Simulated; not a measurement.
**GaAsO₄ (P3₁21, No. 152)**

Method: rVV10 (PAW).

Run with plane-wave cutoff 520 eV, 12×12×4 k mesh (along the axes of the cell as run), Fermi–Dirac smearing 0.01 eV, scalar-relativistic PAW data made under PBE.

Cell: relaxed at this level.

* **equilibrium volume per atom**: 13.89 Å³/atom
* **bulk modulus B0**: 38.0 GPa
* **band gap**: 2.86 eV (indirect)
* **smallest direct gap on the k points sampled**: 2.91 eV
* **equilibrium lattice constant a**: 4.996 Å
* **c axis length**: 11.570 Å
* **pressure derivative B′ of the bulk modulus**: 3.8

Note: the relaxation could not lower the start's symmetry, so the cell can be a saddle point above a distorted one; the bulk modulus comes from volumes at which shape and atoms were relaxed.

Spin–orbit coupling is not included.

It cost roughly 2.8 core-hours of CPU time.
